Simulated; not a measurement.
Mg$_{2}$Si (Fm-3m), r2SCAN with spin-orbit coupling, rigid bands run with an electronic-structure code: N_v = 4.83e19 cm⁻³ at 300 K and a hole conductivity mass of 0.416 mₑ.

Problem. For 1e17 holes per cm³ at 300 K, place the Fermi level, estimate the Seebeck coefficient of a parabolic band with constant τ, and give mobility and conductivity for τ = 10 fs.

Solution. The level lies k_BT ln(N_v/p) = 0.160 eV above the valence-band maximum. S ≈ +(k_B/e)[ln(N_v/p) + 5/2] = 748 μV/K, against 763 μV/K from the full bands (mean over directions). μ = eτ/m = 42.3 cm²/(V·s) and σ = peμ = 0.677 S/cm. τ is assumed, not computed.

Band transport and this doping are assumed; polarons and phonon drag are left out.
